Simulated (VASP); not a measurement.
# Na2S: stress against strain

Na2S (antifluorite, Fm-3m, 22.875 Å³/atom and stress up to 0.05 GPa in the relaxed cell, cube axes along x, y and z) under a strain ε along a cube axis (axis z), the other axes held. PBEsol in VASP (plane waves, PAW), 480 eV, 8×8×8 Γ-centred mesh, Gaussian smearing 0.05 eV; ions are relaxed, or left where forces stay under 0.02 eV/Å, within the symmetry of each cell. Stress is positive for a compressed cell.

Here s stands for strain and y for stress zz.

```
strain (%)  stress zz (GPa)
----------  ---------------
-1.50                  0.90
-1.00                  0.61
-0.50                  0.33
0.00                   0.05
0.50                  -0.23
1.00                  -0.50
1.50                  -0.78
3.00                      ?
```

Fit y of the 7 rows that show it with a straight line. Means: s 0, y 0.054. About the means, the sum of products is -3.9100 and the sum of squares of s is 7.0000; the slope is their ratio. Least squares gives y = 0.054 - 0.5586·s. Residuals (row less fit): 0.008, -0.003, -0.003, -0.004, -0.005, 0.005, 0.004; standard error 0.006 (degrees of freedom: 5). The slope gives the elastic constant C11 = 55.9 ± 0.2 GPa (± standard error of the fit, which holds the terms cut off).

Question: Estimate the missing y (s = 3.00); what did the run itself give?

Answer: y = 0.054 - 0.5586 × 3.0 = -1.622 GPa. The calculation gives -1.56 GPa, 0.062 GPa above the prediction (2.5 % of the range of y with this row included). The row lies outside the fitted rows, so this is an extrapolation. The scatter of the fitted rows lies at the last printed digit.

A polynomial of degree 2 through the 12 other runs of the series gives -1.56 there, so most of the miss is curvature that the fit leaves out. Rows are the converged runs of the series near zero and its far end, less any whose ions stayed unrelaxed beside relaxed ones; series whose fitted rows scatter by over a few per cent of the range, as at a crossing or softening among them, aren't shown in this form. Most that stay on the fit to the last digits aren't either.
